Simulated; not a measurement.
# HgS under a change: uniaxial strain ε_xx = +1.67 %

Start from HgS (space group P3_221, No. 154; a = 4.467 Å, c = 9.759 Å; made of chains). Axes: x lies along a and z along c of the hexagonal cell.

Now apply this change: the cell is stretched by 1.67 % along x with no lateral relaxation; the atoms relax in the strained cell.

The values are results of DFT with PBE, PAW potentials and a 420 eV plane-wave cutoff, no SOC, earlier PAW set, not measurements. Γ-centred 9×9×4 mesh, Fermi–Dirac width 0.05 eV.

The volume per atom rises by 0.47 Å³, from 28.10 Å³ to 28.57 Å³ and the space group goes from P3_221 (No. 154) to C2 (No. 5). The shortest interatomic distance falls by 0.0025 Å (2.373 Å → 2.371 Å) and the energy is nearly the same. The pressure (mean of the normal stresses, compression positive) goes from zero to -0.09 GPa and the band gap goes up by 0.04 eV, from 1.83 eV to 1.87 eV (an upper bound: an edge found on the path is not a true extremum; the changed cell). The stress (xx, yy, zz, yz, xz, xy; compression positive) comes out as (-0.19, -0.04, -0.05, 0.04, 0.00, 0.00) GPa.

Final structure:

```yaml
crystal:
  lattice:
    - [4.54133, 0.00000, 0.00000]
    - [-2.27067, 3.86831, 0.00000]
    - [0.00000, 0.00000, 9.75908]
  atoms:
    - { symbol: Hg, position: [0.77448, 0.00000, 0.66667] }
    - { symbol: Hg, position: [0.99788, 0.77172, 0.33311] }
    - { symbol: Hg, position: [0.22616, 0.22828, 0.00022] }
    - { symbol: S, position: [0.43911, 0.00000, 0.16667] }
    - { symbol: S, position: [0.00420, 0.44604, 0.83332] }
    - { symbol: S, position: [0.55816, 0.55396, 0.50001] }
```

Cost of the whole job for the changed cell (relaxation, final SCF and bands): very roughly 5 core-minutes.

Spin-orbit coupling, missing from the scalar runs, can matter with Hg. No phonon test of stability was made. No dispersion term is included, though the crystal is made of layers, chains or molecules, so its spacings can come out too wide.
